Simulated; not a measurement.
# Defect calculation: Al on the Si site + 1 H in metastable 2H silicon carbide

Level of theory: PBE, PAW (plane waves to 420 eV). Details: 96-site cell; 2×2×2 shifted k-points; start: the Si site; H at the bond centre; not converged in cell size; flagged in the runs: a host whose relaxation on this sampling wasn't shown to rest.

Neighbours after relaxation, in Å: of the Al atom: H 1.71, C 1.92, C 1.93, C 1.97, C 2.31; of the H atom: C 1.11, Al 1.71, Si 2.12, C 2.13, Si 2.17, C 2.51.

Formation energies E_f are those of the neutral cell. Chemical conditions: C-rich (Δμ(Si) = -0.40 eV, Δμ(Al) = -0.16 eV, Δμ(H) = -0.32 eV, bounded by Al4C3 (R-3m), CH4 molecule; only phases computed here count, gases as isolated molecules at 0 K). Reference phases: Al: fcc Al, H: H2 molecule in a box, Si: silicon.

```tsv
charge	moment (μB)	largest move off a lattice site (Å)	E_f, C-rich (eV)
0	not spin-polarised	0.28	1.89
```

No other site or start that was run ended lower by more than 0.1 eV.

Flagged in the runs: a host whose relaxation on this sampling wasn't shown to rest.
